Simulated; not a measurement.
Input for Si0.25Ge0.75 (zinc blende type, (110) cell of 16 atoms) strained to Si (held in plane at the lattice of Si; the alloy is one fixed pattern in a 16-atom cell, repeated, and so ordered):

Input:
```yaml
crystal:
  lattice:
    - [7.738084404, 0.0, 0.0]
    - [0.0, 10.934699417, 0.0]
    - [0.0, 0.0, 4.130573861]
  atoms:
    - { symbol: Ge, position: [0.0, 0.0, 0.0] }
    - { symbol: Ge, position: [0.0, 0.5, 0.0] }
    - { symbol: Ge, position: [0.5, 0.0, 0.0] }
    - { symbol: Ge, position: [0.5, 0.5, 0.0] }
    - { symbol: Ge, position: [0.25, 0.125, 0.0] }
    - { symbol: Ge, position: [0.25, 0.625, 0.0] }
    - { symbol: Ge, position: [0.75, 0.125, 0.0] }
    - { symbol: Si, position: [0.75, 0.625, 0.0] }
    - { symbol: Si, position: [0.25, 0.25, 0.5] }
    - { symbol: Ge, position: [0.25, 0.75, 0.5] }
    - { symbol: Si, position: [0.75, 0.25, 0.5] }
    - { symbol: Ge, position: [0.75, 0.75, 0.5] }
    - { symbol: Ge, position: [0.0, 0.375, 0.5] }
    - { symbol: Ge, position: [0.0, 0.875, 0.5] }
    - { symbol: Ge, position: [0.5, 0.375, 0.5] }
    - { symbol: Si, position: [0.5, 0.875, 0.5] }
basis:
  ecutwfc: 420
  ecutrho_ratio: 4
  xc_grid: 2
kpoints:
  mp_grid: { grid: [4, 3, 8] }
hamiltonian:
  xc: pbe
  dispersion: none
  pseudopotentials: { kind: paw }
scf:
  n_extra_bands: 16
  occupations: { method: fermi_dirac, width: 0.01 }
output:
  forces: true
  stress: true
  eigenstates:
    kpoints:
      - [0, 0, 0]
      - [0, 0, 0.5]
      - [0.5, 0.5, 0]
      - [0.5, 0, 0]
      - [0, 0.5, 0]
      - [0, 0, 0.15]
      - [0.0, 0.0, 0.0]
      - [0.0, 0.0, 0.045455]
      - [0.0, 0.0, 0.090909]
      - [0.0, 0.0, 0.136364]
      - [0.0, 0.0, 0.181818]
      - [0.0, 0.0, 0.227273]
      - [0.0, 0.0, 0.272727]
      - [0.0, 0.0, 0.318182]
      - [0.0, 0.0, 0.363636]
      - [0.0, 0.0, 0.409091]
      - [0.0, 0.0, 0.454545]
      - [0.0, 0.0, 0.5]
      - [0.1, 0.0, 0.5]
      - [0.2, 0.0, 0.5]
      - [0.3, 0.0, 0.5]
      - [0.4, 0.0, 0.5]
      - [0.5, 0.0, 0.5]
      - [0.5, 0.0, 0.454545]
      - [0.5, 0.0, 0.409091]
      - [0.5, 0.0, 0.363636]
      - [0.5, 0.0, 0.318182]
      - [0.5, 0.0, 0.272727]
      - [0.5, 0.0, 0.227273]
      - [0.5, 0.0, 0.181818]
      - [0.5, 0.0, 0.136364]
      - [0.5, 0.0, 0.090909]
      - [0.5, 0.0, 0.045455]
      - [0.5, 0.0, 0.0]
      - [0.416667, 0.0, 0.0]
      - [0.333333, 0.0, 0.0]
      - [0.25, 0.0, 0.0]
      - [0.166667, 0.0, 0.0]
      - [0.083333, 0.0, 0.0]
      - [0.0, 0.0, 0.0]
      - [0.0, 0.125, 0.0]
      - [0.0, 0.25, 0.0]
      - [0.0, 0.375, 0.0]
      - [0.0, 0.5, 0.0]
      - [0.0, 0.5, 0.041667]
      - [0.0, 0.5, 0.083333]
      - [0.0, 0.5, 0.125]
      - [0.0, 0.5, 0.166667]
      - [0.0, 0.5, 0.208333]
      - [0.0, 0.5, 0.25]
      - [0.0, 0.5, 0.291667]
      - [0.0, 0.5, 0.333333]
      - [0.0, 0.5, 0.375]
      - [0.0, 0.5, 0.416667]
      - [0.0, 0.5, 0.458333]
      - [0.0, 0.5, 0.5]
      - [0.083333, 0.5, 0.5]
      - [0.166667, 0.5, 0.5]
      - [0.25, 0.5, 0.5]
      - [0.333333, 0.5, 0.5]
      - [0.416667, 0.5, 0.5]
      - [0.5, 0.5, 0.5]
      - [0.5, 0.5, 0.458333]
      - [0.5, 0.5, 0.416667]
      - [0.5, 0.5, 0.375]
      - [0.5, 0.5, 0.333333]
      - [0.5, 0.5, 0.291667]
      - [0.5, 0.5, 0.25]
      - [0.5, 0.5, 0.208333]
      - [0.5, 0.5, 0.166667]
      - [0.5, 0.5, 0.125]
      - [0.5, 0.5, 0.083333]
      - [0.5, 0.5, 0.041667]
      - [0.5, 0.5, 0.0]
      - [0.416667, 0.5, 0.0]
      - [0.333333, 0.5, 0.0]
      - [0.25, 0.5, 0.0]
      - [0.166667, 0.5, 0.0]
      - [0.083333, 0.5, 0.0]
      - [0.0, 0.5, 0.0]
      - [0.5, 0.0, 0.0]
      - [0.5, 0.125, 0.0]
      - [0.5, 0.25, 0.0]
      - [0.5, 0.375, 0.0]
      - [0.5, 0.5, 0.0]
      - [0.0, 0.5, 0.5]
      - [0.0, 0.4, 0.5]
      - [0.0, 0.3, 0.5]
      - [0.0, 0.2, 0.5]
      - [0.0, 0.1, 0.5]
      - [0.0, 0.0, 0.5]
      - [0.5, 0.0, 0.5]
      - [0.5, 0.125, 0.5]
      - [0.5, 0.25, 0.5]
      - [0.5, 0.375, 0.5]
      - [0.5, 0.5, 0.5]
    e_range: [-5.0, 12.0]
    localisation: true
relax:
  f_tol: 0.015
  max_steps: 60
  cell: { fix: [a, b, angles], stress_tol: 0.05 }
```

Method: PBE (plane waves to 420 eV, PAW). Scalar-relativistic, without spin–orbit coupling. Its k-point mesh 4×3×8, Fermi–Dirac width 0.01 eV.

Write the closing report of this run, without the band table and long remarks, to eight decimals at most.


```
SCF converged after 5 iterations
Free energy (F): -54082.265953 eV
Harris-Foulkes:  -54082.265953 eV  (|F-HF|=1.09e-10)
Internal energy: -54082.265293 eV  (E = F + TS)
E sigma→0 (E₀):  -54082.265623 eV
Entropy (-TS):   -0.000659 eV (-0.041 meV/atom)
Fermi energy:    8.338552 eV
--- Per-component energies (eV) ---
  E_band       = -1782.828710
  E_kinetic    = 1503.415739
  E_local      = -31260.267160  (includes V_loc(G=0)·N_el)
  E_nonlocal   = 5130.111392
  E_hartree    = 13789.978649
  E_xc         = -1129.830302
  E_vxc        = -965.414789  (∫ρ·V_xc dr)
  E_paw        = -26292.299820  (= ΣΔE_a)
  E_vpaw       = -3770.635375  (= ΣTr[D̂ρ^β])
  E_aug_tail   = 0.003882  (compensation charges beyond the density's cutoff)
  E_ewald      = -15823.377672
  E_smearing   = -0.000659  (= −TS)
  E_closure    = 0.000000  (closes the sum)
  Σ components = -54082.265953   (vs F -54082.265953, Δ=0.00e0)
--- Forces (eV/Å), atoms counted from 1 ---
  atom   1  Ge    -0.00009119     0.00032699     0.00000000
  atom   2  Ge     0.00068035    -0.00050599     0.00000000
  atom   3  Ge     0.00115207    -0.00120280     0.00000000
  atom   4  Ge    -0.00054890     0.00168449     0.00000000
  atom   5  Ge     0.00030737     0.00012378     0.00000000
  atom   6  Ge    -0.00082832     0.00102959     0.00000000
  atom   7  Ge     0.00025983     0.00312497     0.00000000
  atom   8  Si     0.00081047     0.00039172     0.00000000
  atom   9  Si     0.00025267    -0.00583641     0.00000000
  atom  10  Ge    -0.00090161     0.00049191     0.00000000
  atom  11  Si    -0.00117085    -0.00114920     0.00000000
  atom  12  Ge     0.00012378    -0.00177612     0.00000000
  atom  13  Ge     0.00054873     0.00056342     0.00000000
  atom  14  Ge    -0.00189225     0.00134673     0.00000000
  atom  15  Ge    -0.00040968     0.00090141     0.00000000
  atom  16  Si     0.00170851     0.00048580     0.00000000
  max |Σ_I F_I| component: 9.75e-7 eV/Å
--- Stress (GPa, compression-positive) ---
        7.009684      -0.001687       0.000000
       -0.001687       5.301961       0.000000
        0.000000       0.000000       0.001684
  P = ⅓ Tr σ = 4.1044 GPa (41.044 kbar)
--- Relaxed structure (4 steps of the walk, 4 accepted, 1 SCFs on fresh bases) ---
  F+E_penalty+E_count = -54082.26595278 eV   max|allowed force component| = 5.836e-3 eV/Å   (the final SCF, on the basis selected at the relaxed cell)
  cell:  # Å, volume = 346.4258 Å³
    - [7.73808440, 0.0, 0.0]
    - [0.0, 10.93469942, 0.0]
    - [0.0, 0.0, 4.09420869]
  atoms:
    - { symbol: Ge, position: [-0.00073654, 4.10091109e-5, 0.0] }
    - { symbol: Ge, position: [-0.00380520, 0.49867536, 0.0] }
    - { symbol: Ge, position: [0.50082996, -0.00518234, 0.0] }
    - { symbol: Ge, position: [0.50386309, 0.49728574, 0.0] }
    - { symbol: Ge, position: [0.25180816, 0.13050816, 0.0] }
    - { symbol: Ge, position: [0.25121447, 0.62738590, 0.0] }
    - { symbol: Ge, position: [0.74824044, 0.13094999, 0.0] }
    - { symbol: Si, position: [0.74878468, 0.62674867, 0.0] }
    - { symbol: Si, position: [0.25069654, 0.24847484, 0.50000000] }
    - { symbol: Ge, position: [0.25394988, 0.75051864, 0.50000000] }
    - { symbol: Si, position: [0.74930930, 0.24746670, 0.50000000] }
    - { symbol: Ge, position: [0.74590319, 0.74509473, 0.50000000] }
    - { symbol: Ge, position: [-0.00098354, 0.37372674, 0.50000000] }
    - { symbol: Ge, position: [-0.00181750, 0.87736537, 0.50000000] }
    - { symbol: Ge, position: [0.50096705, 0.37389077, 0.50000000] }
    - { symbol: Si, position: [0.50177601, 0.87704972, 0.50000000] }
```

Cost: roughly 14 core-minutes.
